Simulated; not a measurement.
The reference is AlAs in the zinc blende structure (space group F-43m, No. 216; a = 5.674 Å).

Levels (PAW, earlier PAW set): PBEsol (420 eV, no spin-orbit coupling); HSE06+SOC (420 eV, noncollinear with spin-orbit coupling).

Its gap is 1.34 eV with PBEsol and 1.99 eV with HSE06+SOC.

The change: full substitution Al → B, then cell and atoms are relaxed.

With PBEsol the gap becomes 1.08 eV.

Task: If the HSE06+SOC correction stayed the same, what would the HSE06+SOC gap be, and what does the HSE06+SOC run give?

Result: A rigid correction of +0.65 eV gives 1.73 eV. The HSE06+SOC run gives 1.75 eV, so the two effects roughly add.

Single points use the geometry relaxed with PBEsol. The hybrid gap comes from the SCF mesh plus the semilocal run's edge points and a few special points and is an upper bound. Differences between runs with and without spin-orbit coupling are approximate. No phonon test of stability was made.
